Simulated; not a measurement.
Consider a (0001) superlattice of 2 layers of GaN and 4 of ZnO (both in the wurtzite type), in-plane lattice that of ZnO; the cell holds Ga2N2Zn4O4.

The numbers are results of PBE (plane waves to 420 eV, PAW), not measurements. No spin–orbit coupling; PBE gaps are too small against experiment. Its k-point mesh 9×9×2, Fermi–Dirac width 0.01 eV.

Question: Predict its period and gap.

Answer: 
| Item | Result |
|---|---|
| period | 15.85 Å |
| in-plane lattice vector | 3.279 Å |
| strain of bulk GaN held on this lattice, in plane and along the normal | +1.91 %, then -0.85 % |
| PBE gap of the superlattice over the mesh and listed points off it | closed, bands overlapping by 0.3 eV |
